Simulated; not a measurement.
A structure of germanene on germanene (the upper sheet's lower atom over a hollow of the lower sheet, its upper atom straight above the lower sheet's upper atom; germanene a predicted or substrate-bound sheet, here free) off equilibrium:

```xyz
4
Lattice="4.0208 0.0000 0.0000 -2.0104 3.4821 0.0000 0.0000 0.0000 22.7100" Properties=species:S:1:pos:R:3 pbc="T T T"
Ge     0.0000     2.3214     9.0000
Ge     2.0104     1.1607     9.6800
Ge     0.0000     0.0000    13.0300
Ge     2.0104     1.1607    13.7100
```

Calculation: PBE+D3(BJ) (plane waves to 420 eV, PAW). Scalar-relativistic, without spin–orbit coupling. Its k-point mesh 12×12×1, Fermi–Dirac width 0.05 eV. A dipole correction is on.

Problem. What forces act on the atoms (eV/Å, in the order given)?

Solution. 
| atom | Fx | Fy | Fz |
|---|---|---|---|
| Ge1 | 0.000 | 0.000 | -0.062 |
| Ge2 | 0.000 | 0.000 | 0.307 |
| Ge3 | 0.000 | 0.000 | -0.235 |
| Ge4 | 0.000 | 0.000 | -0.010 |
